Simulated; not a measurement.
The reference is Si (space group P6_3/mmc, No. 194; a cell from a computed database, its experimental status unchecked).

```yaml
crystal:
  lattice:
    - [3.85124, 0.00000, 0.00000]
    - [-1.92562, 3.33527, 0.00000]
    - [0.00000, 0.00000, 6.36512]
  atoms:
    - { symbol: Si, position: [0.33333, 0.66667, 0.06295] }
    - { symbol: Si, position: [0.66667, 0.33333, 0.93705] }
    - { symbol: Si, position: [0.66667, 0.33333, 0.56295] }
    - { symbol: Si, position: [0.33333, 0.66667, 0.43705] }
```

Cartesian axes are those of the cell as printed.

Level of theory: PBE (PAW, without spin-orbit coupling), earlier PAW set.

Before the change:

The smallest direct gap is 0.99 eV.

One thing is altered: uniaxial strain ε_yy = +4.12 %, all other strain components held at zero; the atoms relax in the strained cell.

**Question.** Predict the new smallest direct gap.

**Answer.** The smallest direct gap decreases by 0.535 eV to 0.45 eV.

**Question.** Estimate the effect on the stress.

**Answer.** The stress (xx, yy, zz, yz, xz, xy; compression positive) comes out as (-1.69, -6.86, -1.20, 0.00, 0.00, 0.00) GPa.

**Question.** Estimate the effect on the hole mass.

**Answer.** The hole mass is 0.11 mₑ along x, 0.64 mₑ along y, 0.56 mₑ along z (at Γ).

Effective masses come from finite differences of ±0.01 Å⁻¹. Whether these cells are dynamically stable was not tested. This is not the structure that Si has at room temperature and ambient pressure. A zero or small gap of Si under uniaxial strain ε_yy = +4.12 % can be the functional's error rather than a property of the material.
